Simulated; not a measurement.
# A computed series for TiN: response to strain

Take TiN in the rock salt structure (space group Fm-3m, No. 225; relaxed with 0.1 eV smearing) as the base.

```yaml
crystal:
  lattice:
    - [0.00000, 2.12379, 2.12379]
    - [2.12379, 0.00000, 2.12379]
    - [2.12379, 2.12379, 0.00000]
  atoms:
    - { symbol: N, position: [0.00000, 0.00000, 0.00000] }
    - { symbol: Ti, position: [0.50000, 0.50000, 0.50000] }
```

Cartesian axes are those of the cell as printed.

Strains are applied to the cell and any free atomic positions relax; under biaxial strain the out-of-plane vector relaxes too.

Computed with PBE, no spin-orbit coupling.

Notes on the quantities. energy relative to the base: free energy F; pressure: mean of the normal stresses, compression positive.

```json
[
 {"case": "base", "shortest interatomic distance": "2.124 Å", "space group": "Fm-3m (No. 225)", "energy relative to the base": "0 meV/atom", "pressure": "0.0 GPa"},
 {"case": "biaxial strain −4.72 %, plane normal [001], relaxed out of plane", "shortest interatomic distance": "2.024 Å", "space group": "I4/mmm (No. 139)", "energy relative to the base": "+105 meV/atom", "pressure": "27.8 GPa"},
 {"case": "biaxial strain −4.61 %, plane normal [001], relaxed out of plane", "shortest interatomic distance": "2.026 Å", "space group": "I4/mmm (No. 139)", "energy relative to the base": "?", "pressure": "?"},
 {"case": "biaxial strain +1.20 %, plane normal [001], relaxed out of plane", "shortest interatomic distance": "2.113 Å", "space group": "I4/mmm (No. 139)", "energy relative to the base": "+5.3 meV/atom", "pressure": "?"},
 {"case": "isotropic strain −5.73 %", "shortest interatomic distance": "2.002 Å", "space group": "Fm-3m (No. 225)", "energy relative to the base": "?", "pressure": "71.1 GPa"},
 {"case": "isotropic strain −3.83 %", "shortest interatomic distance": "2.042 Å", "space group": "Fm-3m (No. 225)", "energy relative to the base": "+124 meV/atom", "pressure": "41.5 GPa"},
 {"case": "isotropic strain −0.89 %", "shortest interatomic distance": "2.105 Å", "space group": "Fm-3m (No. 225)", "energy relative to the base": "+6.1 meV/atom", "pressure": "7.8 GPa"},
 {"case": "uniaxial strain ε_xx = +2.88 %", "shortest interatomic distance": "2.124 Å", "space group": "I4/mmm (No. 139)", "energy relative to the base": "+13 meV/atom", "pressure": "-6.9 GPa"},
 {"case": "uniaxial strain ε_zz = +2.01 %", "shortest interatomic distance": "2.124 Å", "space group": "I4/mmm (No. 139)", "energy relative to the base": "+6.4 meV/atom", "pressure": "-5.0 GPa"},
 {"case": "tensor shear ε_xz = +1.63 %", "shortest interatomic distance": "2.124 Å", "space group": "Immm (No. 71)", "energy relative to the base": "+5.2 meV/atom", "pressure": "0.1 GPa"}
]
```

### Question
What belongs in the blanks?

### Answer

- biaxial strain −4.61 %, plane normal [001], relaxed out of plane, energy relative to the base: +99 meV/atom
- biaxial strain −4.61 %, plane normal [001], relaxed out of plane, pressure: 27.0 GPa
- biaxial strain +1.20 %, plane normal [001], relaxed out of plane, pressure: -4.8 GPa
- isotropic strain −5.73 %, energy relative to the base: +0.296 eV/atom

No phonon test of stability was made. All final runs are without spin polarisation. An odd electron count without spin: TiN.
